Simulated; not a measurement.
Junctions of Si and GaP (110), zinc blende type, 7/7 superlattices on the lattice of Si with an added in-plane strain; offsets are GaP less Si, HSE06 edges on the PBE line-up. Strains without a usable line-up are left out.

Methods: PBE (plane waves to 420 eV, PAW); HSE06 (plane waves to 420 eV, PAW). Geometries and values that name no level are of the first. Spin–orbit coupling is left out; PBE gaps are too small against experiment. HSE06 ran on meshes of its own (5×4×5); its edges and gaps are taken over the mesh and over extra points off it, mostly where PBE has its edges.

```
lattice  added strain (%)  valence offset (eV)
-------  ----------------  -------------------
Si                     -2                -0.40
Si                     -1                -0.38
Si                      0                -0.39
Si                      1                -0.46
Si                      2                -0.46
Si                      3                -0.46
```

Question: Does y = a + b x describe these rows, with x the second column and y the third?

Answer: Poorly. Fitted to all rows but the one at x = 1, it gives a = -0.411 and b = -0.0165 and misses them by 0.017 (root mean square), 21 % of their range.
